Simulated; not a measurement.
# Pressure series in SrVO3

The reference is SrVO3 in the cubic perovskite structure (space group Pm-3m, No. 221; ferromagnetic).

```xyz
5
Lattice="3.8407 0.0000 0.0000 0.0000 3.8407 0.0000 0.0000 0.0000 3.8407" Properties=species:S:1:pos:R:3 pbc="T T T"
Sr     0.0000     0.0000     0.0000
V      1.9203     1.9203     1.9203
O      0.0000     1.9203     1.9203
O      1.9203     1.9203     0.0000
O      1.9203     0.0000     1.9203
```

Cell and atoms are relaxed at each pressure.

Method: Kohn–Sham DFT with the r2SCAN functional, run with PAW and 500 eV plane waves, no spin-orbit coupling.

Notes on the quantities. enthalpy: H = E + PV relative to the base's energy.

```tsv
variant	volume per atom	largest site moment	enthalpy
base	11.33 Å³	0.82 μB	–
pressure −2 GPa	11.45 Å³	0.83 μB	-0.14 eV/atom
pressure −1 GPa	11.39 Å³	0.82 μB	-0.07 eV/atom
pressure 0.3 GPa	11.31 Å³	0.82 μB	+0.02 eV/atom
pressure 0.7 GPa	11.29 Å³	0.82 μB	+0.05 eV/atom
pressure 1.5 GPa	11.25 Å³	0.81 μB	+0.11 eV/atom
pressure 3 GPa	11.16 Å³	0.81 μB	+0.21 eV/atom
pressure 5 GPa	11.06 Å³	0.80 μB	+0.35 eV/atom
pressure 7.5 GPa	10.93 Å³	0.78 μB	+0.52 eV/atom
pressure 10 GPa	10.82 Å³	0.76 μB	+0.69 eV/atom
```

The magnetic state is the one reached from the starting moments; real SrVO3 is a paramagnetic metal without magnetic order, so the ferromagnetic moments here belong to the calculation and not to the material. Load acts through the strain it causes; cell and atoms are relaxed under it. Stability against distortions was not tested. Competing high-pressure phases were not computed. No Hubbard U is applied.
